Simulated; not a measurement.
Worked calculations on one periodic cell of amorphous Si32O32: Si32O32, 64 atoms, volume 988.7 Å³, made by a melt-quench on the CHGNet potential and relaxed with DFT. O atoms were pushed apart under 1.9 Å during the dynamics, to hinder bonds among them. It is a model cell: composition and starting density were chosen by hand, and all elements were melted together. Cycles of charging were run to anneal it. Computed with PBE, scalar-relativistic without spin-orbit coupling (plane waves to 420 eV, PAW). Sampling: a 2×2×2 Γ-centred mesh; Fermi-Dirac width 0.02 eV; no spin polarisation. Its volume was relaxed, its shape was free, and it stands at a mean pressure of 0.1 GPa with stress components up to 0.1 GPa; the relaxation ran on the zone centre alone. Its density went from a set 2.17 to 2.37 g/cm³. The cell is small and was quenched far faster than a real film, so it is one sample of the glass.

Q: Count formal charges (Si +4, O -2). What does the count lead one to expect at the Fermi level, and what does the calculation give?

A: 32 × (+4) + 32 × (-2) = +64. 64 electrons are left on cation states, in cation-cation bonds, defect levels or the conduction band. On this mesh the highest filled and lowest empty level lie 0.10 eV apart; at the zone centre alone they lie 1.1 eV apart. The edge levels thus shift strongly with k in this small cell, unlike those of an isolated defect (at the zone centre the more localised edge state sits most on one Si atom with neighbours O 1.73 Å, Si 2.40 Å, Si 2.41 Å).

Four energies for a hole at PBE on the zone centre alone (charged cells in a uniform background, spin-polarised): neutral at the neutral geometry -38532.595 eV; charged at the neutral geometry -38537.567 eV; charged and relaxed -38537.716 eV; neutral at the charged geometry -38532.386 eV.

Q: Find the two relaxation energies and their sum, the reorganisation energy.

A: On charging: -38537.567 − (-38537.716) = 0.149 eV. On discharging: -38532.386 − (-38532.595) = 0.209 eV. The sum is 0.358 eV. The carrier's level spreads over 21 of the 64 atoms' worth, so it is no small polaron on one or two atoms. One cell of this size can't tell a band carrier, whose relaxation energy would shrink as the cell grows, from a hole held by disorder over a wider region. PBE's self-interaction favours spread-out carriers, so a hybrid can localise more. The zone centre alone also misses the highest filled levels, which lie at other k-points, so the sum holds for this small cell and sampling only.
